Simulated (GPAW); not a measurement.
## How far to go with the plane-wave cutoff: InP (R3m, 2 atoms in the cell)

```xyz
2
Lattice="0.0000 2.9262 2.9262 2.9262 0.0000 2.9262 2.9262 2.9262 0.0000" Properties=species:S:1:pos:R:3 pbc="T T T"
In     0.0289     0.0289     0.0289
P      1.4631     1.4631     1.4631
```

Computed with LDA (Perdew-Wang 92), GPAW PAW datasets LDA (gpaw-data 1.0.1) (plane waves; GPAW).

Base settings: mode = pw; ecut = 550 eV; xc = LDA; kpts = 3 3 3; mesh shift (steps) = 0 0 0; occupations.name = fermi-dirac; occupations.width = 0.02 eV; nbands = -4; convergence.forces = 0.001 eV/Å; convergence.bands = -2.

The second cell is the first with its lattice scaled by 0.98.

The mesh stays at the base's, so the ladder's end is converged at best in this setting alone.

Only quantities that move along the ladder and can be compared are tabulated; the gap is left out on so coarse a mesh.

The count of work is k-points × plane waves × bands × iterations; it is no time. 

The starting cell has typed, rounded lattice constants, without a prior relaxation at this level. Its lattice was rescaled by up to half a per cent. One atom was moved a little off its site on purpose.

Steps (ecut): 190 eV; 220 eV; 250 eV; 275 eV; 300 eV; 330 eV; 385 eV; 440 eV; 495 eV; 550 eV; 605 eV; 660 eV; 740 eV; 825 eV; 960 eV; 1100 eV; 1320 eV.

Q: What is the coarsest ecut that holds the pressure within 1 GPa of the last step, with all finer ones?

A: 495 eV, at 0.19 of the last step's count of work; the step before is off by 1.4 GPa.

Q: What is the coarsest ecut that holds the energy of the compressed cell less the first within 0.2 meV/atom of the last step, with all finer ones?

A: 495 eV, at 0.19 of the last step's count of work; the step before is off by 1.9 meV/atom.

Q: What is the coarsest ecut that holds the forces within 0.005 eV/Å of the last step, with all finer ones?

A: 250 eV, at 0.068 of the last step's count of work; the step before is off by 0.008 eV/Å.

| ecut | free energy less the last step's (meV/atom) | energy of the compressed cell less the first (meV/atom) | pressure (GPa) | largest difference of a force vector from the last step's (eV/Å) | count of work / last |
|---|---|---|---|---|---|
| 190 eV | 909.65 | -50.25 | -30.67 | 0.015 | 0.046 |
| 220 eV | 397.60 | 9.65 | -5.87 | 0.008 | 0.055 |
| 250 eV | 326.27 | 16.52 | -0.77 | 0.001 | 0.068 |
| 275 eV | 308.03 | 17.46 | -1.45 | 0.001 | 0.095 |
| 300 eV | 270.30 | 19.92 | -2.64 | 0.000 | 0.10 |
| 330 eV | 207.69 | 23.05 | -3.39 | 0.001 | 0.11 |
| 385 eV | 99.64 | 15.53 | -2.91 | 0.002 | 0.14 |
| 440 eV | 36.32 | 20.62 | -1.65 | 0.003 | 0.16 |
| 495 eV | 11.20 | 18.61 | -0.81 | 0.003 | 0.19 |
| 550 eV | 3.20 | 18.69 | -0.42 | 0.003 | 0.22 |
| 605 eV | 1.28 | 18.69 | -0.30 | 0.003 | 0.25 |
| 660 eV | 0.88 | 18.70 | -0.27 | 0.003 | 0.29 |
| 740 eV | 0.59 | 18.72 | -0.27 | 0.003 | 0.34 |
| 825 eV | 0.33 | 18.70 | -0.27 | 0.003 | 0.40 |
| 960 eV | 0.08 | 18.71 | -0.25 | 0.001 | 0.61 |
| 1100 eV | 0.01 | 18.71 | -0.25 | 0.000 | 0.75 |
| 1320 eV | 0.00 | 18.71 | -0.24 | 0.000 | 1.0 |

The energy difference between the two cells stays within 1 meV/atom of the last step's from 495 eV on, the total only from 660 eV on: much of the error is common to both cells and cancels.

At the lowest cutoff the pressure lies 30.4 GPa under the last step's, the usual sign of Pulay stress in an incomplete plane-wave basis.
